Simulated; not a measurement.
The parent structure is IrO2 in the rutile structure (space group P4_2/mnm, No. 136; a = 4.529 Å, c = 3.180 Å). Axes: x, y, z lie along a, b, c of the conventional cell.

(Cell as relaxed with PBE.)

Levels (PAW): PBE (420 eV, without spin-orbit coupling); r2SCAN (500 eV, no SOC).

Each level relaxes its own structure.

| base | PBE | r2SCAN |
|---|---|---|
| volume per atom | 10.87 Å³ | 10.61 Å³ |
| lattice parameter a | 4.529 Å | 4.488 Å |
| band gap | zero | zero |

One thing is altered: the cell is stretched by 2.77 % along z with no lateral relaxation; the atoms relax in the strained cell.

| quantity | PBE | r2SCAN |
|---|---|---|
| energy relative to the base (free energy F) | +15 meV/atom | [?] |
| shortest interatomic distance | 1.988 Å | [?] |
| pressure (mean of the normal stresses, compression positive) | -8.3 GPa | [?] |
| largest internal atomic displacement | 0.012 Å | [?] |
| band gap | zero | [?] |

Task: Given the PBE results, estimate those of r2SCAN.

Result: 
- energy relative to the base (free energy F), r2SCAN: +16 meV/atom
- shortest interatomic distance, r2SCAN: 1.971 Å
- pressure (mean of the normal stresses, compression positive), r2SCAN: -9.2 GPa
- largest internal atomic displacement, r2SCAN: 0.013 Å
- band gap, r2SCAN: zero

PBE's energy relative to the base lies 1.2 meV/atom below r2SCAN's; PBE's shortest interatomic distance lies 0.017 Å above r2SCAN's (0.9 %); PBE's pressure lies 0.9 GPa above r2SCAN's; the two agree on the band gap. Neither level is exact; r2SCAN is the comparison here, not a measurement.

Without a gap, meshes like the base's 10×10×15 leave anisotropic stresses uncertain by several tenths of a GPa, and small strain energies with them. Stability against distortions was not tested. No Hubbard U is applied, and correlation can decide whether such a compound is a metal. The final runs are not spin-polarised.
